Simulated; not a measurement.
```xyz
40
Lattice="4.1902 0.0000 0.0000 0.0000 5.9253 0.0000 0.0000 0.0000 42.4140" Properties=species:S:1:pos:R:3 pbc="T T T"
Cd     0.0000    -0.0146     0.0019
S      2.0951     1.4624     0.0145
Cd     2.0951     2.9498     2.1067
S      0.0000     4.4296     2.0989
Cd     0.0000    -0.0183     4.1989
S      2.0951     1.4635     4.1984
Cd     2.0951     2.9432     6.2955
S      0.0000     4.4251     6.2938
Cd     0.0000    -0.0199     8.3903
S      2.0951     1.4618     8.3903
Cd     2.0951     2.9432    10.4852
S      0.0000     4.4251    10.4869
Cd     0.0000    -0.0183    12.5818
S      2.0951     1.4635    12.5823
Cd     2.0951     2.9498    14.6740
S      0.0000     4.4296    14.6818
Cd     0.0000    -0.0146    16.7788
S      2.0951     1.4624    16.7662
Hg     2.0951     2.9485    18.8855
S      0.0000     4.4636    18.8944
Hg     0.0000    -0.0045    21.0298
S      2.0951     1.5074    21.0354
Hg     2.0951     2.9623    23.1696
S      0.0000     4.4751    23.1758
Hg     0.0000     0.0022    25.3124
S      2.0951     1.5158    25.3159
Hg     2.0951     2.9660    27.4544
S      0.0000     4.4803    27.4568
Hg     0.0000     0.0039    29.5973
S      2.0951     1.5184    29.5973
Hg     2.0951     2.9660    31.7403
S      0.0000     4.4803    31.7379
Hg     0.0000     0.0022    33.8822
S      2.0951     1.5158    33.8787
Hg     2.0951     2.9623    36.0251
S      0.0000     4.4751    36.0188
Hg     0.0000    -0.0045    38.1649
S      2.0951     1.5074    38.1592
Hg     2.0951     2.9485    40.3092
S      0.0000     4.4636    40.3002
```

These are PBE (plane waves to 420 eV, PAW) values and carry that method's errors. Scalar-relativistic, without spin–orbit coupling; with elements this heavy it can move edges by tenths of an eV. Its k-point mesh 7×5×1, Fermi–Dirac width 0.01 eV.

Problem. This cell holds two materials in layers. Name them, and give its gap.

Solution. A (110) superlattice of 9 layers of CdS and 11 of HgS (both in the zinc blende type), in-plane lattice that of CdS; the cell holds Cd9S20Hg11 (CdS and HgS held in this type, which need not be the stable form).
```
Property                                                                                                                  Result
----------------------------------------------------------------------  --------------------------------------------------------
strain of bulk HgS held on this lattice, in plane and along the normal                                     -1.10 %, then +1.07 %
PBE gap of the superlattice over the mesh and listed points off it      under 0.05 eV, a closing that PBE's small gaps can cause
```
